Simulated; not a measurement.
Take MoSe$_{2}$ in the 2H-MoS2 type structure (space group P6_3/mmc, No. 194; a = 3.2771 Å, c = 12.7318 Å; layered, stacked along the Cartesian z axis) as the base.

Computed with plane-wave PAW DFT at the PBE-D3(BJ) level (unnamed code 420 eV), no spin-orbit coupling.

One change was made to it. Results:

```
quantity             base     after
---------------  --------  --------
volume per atom  19.74 Å³  19.84 Å³
band gap          0.74 eV   0.87 eV
```

Problem. Which of these changes matches the shifts?
A) Mo → W
B) Mo → Re
C) Se → Te

Solution. A, Mo → W. For comparison, the band gap in the other runs: Se → Te gives 0.60 eV; Mo → Re gives zero.

Spin-orbit coupling, missing from the scalar runs, can matter with Te and W. No phonon test of stability was made. As relaxed here, ReSe2 is a hypothetical phase, not in the database extracts checked. The final runs are not spin-polarised. ReSe2 has a high density of states at the Fermi level and may be magnetic at this level. The program warned that a D3 coordination switch lies within reach, so dispersion energies are less smooth here.
